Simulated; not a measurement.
Given:

End structure of the (10-11) surface of TiB2 in its 1x1 cell (cut with top plane Ti, bottom plane Ti), outermost plane spacing 0.34 Å in the ideal cut (one of several cuts of this face), with 1 Ti a cell over the bulk's ratio:

```
CELL_PARAMETERS angstrom
      3.03224     0.00000     0.00000
     -1.51612     4.15744     0.00000
      0.00000     0.00000    26.50000
ATOMIC_POSITIONS crystal
  Ti 0.30869 0.61735 0.31149
  B  0.01914 0.03831 0.32112
  B  0.88473 0.76949 0.37154
  Ti 0.60178 0.20361 0.38382
  B  0.31834 0.63666 0.39803
  B  0.18407 0.36813 0.44849
  Ti 0.90205 0.80413 0.46144
  B  0.61823 0.23644 0.47452
  B  0.48539 0.97079 0.52548
  Ti 0.20156 0.40310 0.53856
  B  0.91954 0.83910 0.55151
  B  0.78528 0.57056 0.60197
  Ti 0.50183 0.00362 0.61618
  B  0.21889 0.43774 0.62846
  B  0.08447 0.16892 0.67888
  Ti 0.79492 0.58988 0.68851
```

Slab: 16 atoms, B10Ti6, 10.2 Å thick at the start (thin: gaps and levels are the slab's own); k 13x9x1, smearing 0.1 eV, dipole-corrected; single point; on the structure that PBE left under its start's symmetry; no spin, no spin-orbit, no U.

**Question.** What work function of the top face does the program with r2SCAN, at the PBE geometry give?

**Answer.** 3.41 eV
